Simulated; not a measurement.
System: interstitial Cu in KCl (Fm-3m) (charge state +1). These are PBE, PAW (plane waves to 420 eV) values and carry that method's errors.

Settings: 64 host sites, the relaxed PBE lattice, the Γ point alone, smearing 0.01 eV, spin-restricted, no image-charge correction. Static, classical nuclei. The charge state is imposed; whether it is stable for some Fermi level was not computed. Sites that were not tried may lie lower.

Barriers: single points on a 2×2×2 k-point mesh shifted by half a step at the bands' geometries.

Relaxed starting cell (atoms counted from 1):

```yaml
crystal:
  lattice:
    - [12.75682, 0.00000, 0.00000]
    - [0.00000, 12.75682, 0.00000]
    - [0.00000, 0.00000, 12.75682]
  atoms:
    - { symbol: K, position: [0.00003, 0.00021, 0.00024] }
    - { symbol: K, position: [0.99669, 0.99681, 0.50091] }
    - { symbol: K, position: [0.99673, 0.50076, 0.99696] }
    - { symbol: K, position: [0.00035, 0.49845, 0.49859] }
    - { symbol: K, position: [0.50067, 0.99687, 0.99691] }
    - { symbol: K, position: [0.49835, 0.00056, 0.49860] }
    - { symbol: K, position: [0.49820, 0.49849, 0.00063] }
    - { symbol: K, position: [0.51704, 0.51726, 0.51742] }
    - { symbol: Cl, position: [0.25107, 0.00314, 0.00326] }
    - { symbol: Cl, position: [0.24890, 0.99489, 0.50105] }
    - { symbol: Cl, position: [0.24890, 0.50087, 0.99510] }
    - { symbol: Cl, position: [0.26712, 0.48266, 0.48285] }
    - { symbol: Cl, position: [0.74971, 0.00017, 0.00025] }
    - { symbol: Cl, position: [0.74664, 0.00315, 0.49887] }
    - { symbol: Cl, position: [0.74659, 0.49877, 0.00331] }
    - { symbol: Cl, position: [0.75484, 0.50084, 0.50101] }
    - { symbol: K, position: [0.00044, 0.25152, 0.25166] }
    - { symbol: K, position: [0.99672, 0.24914, 0.75321] }
    - { symbol: K, position: [0.99673, 0.75319, 0.24924] }
    - { symbol: K, position: [0.99996, 0.74978, 0.74986] }
    - { symbol: K, position: [0.51725, 0.23260, 0.23280] }
    - { symbol: K, position: [0.49836, 0.25146, 0.74955] }
    - { symbol: K, position: [0.49826, 0.74947, 0.25158] }
    - { symbol: K, position: [0.50064, 0.75310, 0.75314] }
    - { symbol: Cl, position: [0.26716, 0.26716, 0.26745] }
    - { symbol: Cl, position: [0.24890, 0.24892, 0.75512] }
    - { symbol: Cl, position: [0.24891, 0.75505, 0.24917] }
    - { symbol: Cl, position: [0.25100, 0.74678, 0.74692] }
    - { symbol: Cl, position: [0.75493, 0.24909, 0.24928] }
    - { symbol: Cl, position: [0.74668, 0.25118, 0.74696] }
    - { symbol: Cl, position: [0.74666, 0.74687, 0.25127] }
    - { symbol: Cl, position: [0.74965, 0.74984, 0.74993] }
    - { symbol: K, position: [0.25134, 0.00051, 0.25164] }
    - { symbol: K, position: [0.24895, 0.99678, 0.75318] }
    - { symbol: K, position: [0.23240, 0.51739, 0.23283] }
    - { symbol: K, position: [0.25126, 0.49842, 0.74961] }
    - { symbol: K, position: [0.75297, 0.99688, 0.24928] }
    - { symbol: K, position: [0.74966, 0.00014, 0.74993] }
    - { symbol: K, position: [0.74936, 0.49856, 0.25163] }
    - { symbol: K, position: [0.75290, 0.50080, 0.75324] }
    - { symbol: Cl, position: [0.00301, 0.00317, 0.25124] }
    - { symbol: Cl, position: [0.99993, 0.00007, 0.74995] }
    - { symbol: Cl, position: [0.99479, 0.50102, 0.24912] }
    - { symbol: Cl, position: [0.00292, 0.49878, 0.74694] }
    - { symbol: Cl, position: [0.50073, 0.99494, 0.24915] }
    - { symbol: Cl, position: [0.49863, 0.00310, 0.74693] }
    - { symbol: Cl, position: [0.48244, 0.48291, 0.26735] }
    - { symbol: Cl, position: [0.50066, 0.50090, 0.75511] }
    - { symbol: K, position: [0.25141, 0.25141, 0.00063] }
    - { symbol: K, position: [0.23269, 0.23265, 0.51739] }
    - { symbol: K, position: [0.24897, 0.75318, 0.99685] }
    - { symbol: K, position: [0.25132, 0.74931, 0.49864] }
    - { symbol: K, position: [0.75299, 0.24925, 0.99701] }
    - { symbol: K, position: [0.74940, 0.25150, 0.49862] }
    - { symbol: K, position: [0.74966, 0.74983, 0.00025] }
    - { symbol: K, position: [0.75294, 0.75310, 0.50089] }
    - { symbol: Cl, position: [0.00306, 0.25124, 0.00328] }
    - { symbol: Cl, position: [0.99488, 0.24902, 0.50107] }
    - { symbol: Cl, position: [0.99998, 0.74986, 0.00019] }
    - { symbol: Cl, position: [0.00297, 0.74680, 0.49883] }
    - { symbol: Cl, position: [0.50079, 0.24910, 0.99507] }
    - { symbol: Cl, position: [0.48259, 0.26724, 0.48282] }
    - { symbol: Cl, position: [0.49865, 0.74683, 0.00321] }
    - { symbol: Cl, position: [0.50077, 0.75501, 0.50097] }
    - { symbol: Cu, position: [0.37496, 0.37506, 0.37484] }
```
Cell charge +1.

End state 1 differs by these moves (Å; atoms that move under 0.08 Å are left out):

| atom | element | Δx | Δy | Δz |
|---|---|---|---|---|
| 7 | K | 0.24 | 0.24 | -0.23 |
| 8 | K | -0.24 | -0.24 | -0.23 |
| 9 | Cl | -0.03 | -0.11 | -0.06 |
| 10 | Cl | 0.03 | 0.11 | -0.06 |
| 11 | Cl | 0.23 | -0.23 | 0.28 |
| 12 | Cl | -0.23 | 0.23 | 0.28 |
| 15 | Cl | 0.11 | 0.03 | -0.06 |
| 16 | Cl | -0.11 | -0.03 | -0.06 |
| 18 | K | 0.00 | 0.00 | -0.08 |
| 21 | K | 0.00 | 0.00 | 0.44 |
| 24 | K | 0.00 | 0.00 | -0.08 |
| 25 | Cl | 0.00 | 0.00 | -0.45 |
| 26 | Cl | 0.00 | 0.00 | -0.13 |
| 34 | K | 0.00 | 0.00 | -0.08 |
| 35 | K | 0.00 | 0.00 | 0.44 |
| 40 | K | 0.00 | 0.00 | -0.08 |
| 47 | Cl | 0.00 | 0.00 | -0.44 |
| 48 | Cl | 0.00 | 0.00 | -0.13 |
| 49 | K | -0.24 | -0.24 | -0.23 |
| 50 | K | 0.24 | 0.24 | -0.23 |
| 51 | K | 0.03 | -0.05 | 0.06 |
| 52 | K | -0.03 | 0.05 | 0.06 |
| 57 | Cl | -0.10 | -0.03 | -0.06 |
| 58 | Cl | 0.10 | 0.03 | -0.06 |
| 61 | Cl | -0.23 | 0.23 | 0.28 |
| 62 | Cl | 0.23 | -0.23 | 0.28 |
| 63 | Cl | 0.03 | 0.10 | -0.05 |
| 64 | Cl | -0.03 | -0.10 | -0.05 |
| 65 | Cu | 0.00 | 0.00 | -3.19 |

**Question.** What forward and backward barriers to end state 1 does PBE, PAW give?

**Answer.** forward 0.30 eV, backward 0.30 eV; at the saddle point atom 65 has neighbours 2 Cl at 2.11 Å. The saddle point's order was not checked, and it lies on a symmetry element of the cell, where a band can be held.
